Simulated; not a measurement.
Subject: the energy of one form of RbMnFe(CN)6 over another. The value is E(A) − E(B), in meV per atom.

A: RbMnFe(CN)6 (I-4m2), 15 atoms in the cell; this is a structure built by hand that this text hasn't matched to a measured one; spin state with PBE: net moment 4.0 μB a cell, k-point mesh 6×6×6 on the run's own vectors.
```xyz
15
Lattice="7.0616 0.0000 0.0000 0.0000 7.0616 0.0000 -3.5308 -3.5308 5.3460" Properties=species:S:1:pos:R:3 pbc="T T T"
Rb     3.5308     0.0000     2.6730
Mn     0.0000     0.0000     0.0000
Fe     3.5308     3.5308     0.0000
C      4.8524     2.2093     0.0000
N      5.6834     1.3783     0.0000
C      2.2093     4.8524     0.0000
N      1.3783     5.6834     0.0000
C      4.8524     4.8524     0.0000
N      5.6834     5.6834     0.0000
C     -1.3215    -1.3215     5.3460
N      1.3783     1.3783     0.0000
C      3.5308     3.5308     1.8991
N      3.5308     3.5308     3.0730
C      0.0000     0.0000     3.4469
N      0.0000     0.0000     2.2730
```

B: RbMnFe(CN)6 (F-43m), 15 atoms in the cell; this is a structure built by hand that this text hasn't matched to a measured one; metallic (partly filled levels) with PBE; spin state with PBE: net moment 2.0 μB a cell (low-spin Mn, reached from a high-spin start; the measured cubic phase has high-spin Mn), k-point mesh 6×6×6 on the run's own vectors.
```yaml
crystal:
  lattice:
    - [0.00000, 4.99480, 4.99480]
    - [4.99480, 0.00000, 4.99480]
    - [4.99480, 4.99480, 0.00000]
  atoms:
    - { symbol: Rb, position: [0.25000, 0.25000, 0.25000] }
    - { symbol: Mn, position: [0.00000, 0.00000, 0.00000] }
    - { symbol: Fe, position: [0.50000, 0.50000, 0.50000] }
    - { symbol: C, position: [0.68863, 0.31137, 0.68863] }
    - { symbol: N, position: [0.80616, 0.19384, 0.80616] }
    - { symbol: C, position: [0.31137, 0.68863, 0.31137] }
    - { symbol: N, position: [0.19384, 0.80616, 0.19384] }
    - { symbol: C, position: [0.68863, 0.68863, 0.31137] }
    - { symbol: N, position: [0.80616, 0.80616, 0.19384] }
    - { symbol: C, position: [0.31137, 0.31137, 0.68863] }
    - { symbol: N, position: [0.19384, 0.19384, 0.80616] }
    - { symbol: C, position: [0.31137, 0.68863, 0.68863] }
    - { symbol: N, position: [0.19384, 0.80616, 0.80616] }
    - { symbol: C, position: [0.68863, 0.31137, 0.31137] }
    - { symbol: N, position: [0.80616, 0.19384, 0.19384] }
```

All numbers come from an electronic-structure code, plane waves with PAW, the program's default PAW set, cutoff 420 eV. The structures are at rest with PBE. Neutral cells; Fermi-Dirac smearing of at most 0.05 eV in the solids, energies taken to zero width. A dispersion term (D3(BJ), or D4 for r2SCAN) was computed beside these levels and is taken off wherever the name lacks it. Static lattices, no vibrational contributions. Cells are local rest points, mostly with their start's symmetry. The d electrons get no Hubbard U. Spin states are those reached from the starting moments, not proven ground states. Where moments are parallel, another order may lie lower.

Problem. Predict the value from PBE.

Solution. 19 meV/atom for A less B, so RbMnFe(CN)6 (F-43m) (B) lies lower in these spin states. This sets low-spin Mn in B against high-spin Mn in A, so it isn't the order of the measured cubic and tetragonal phases, which both have high-spin Mn.
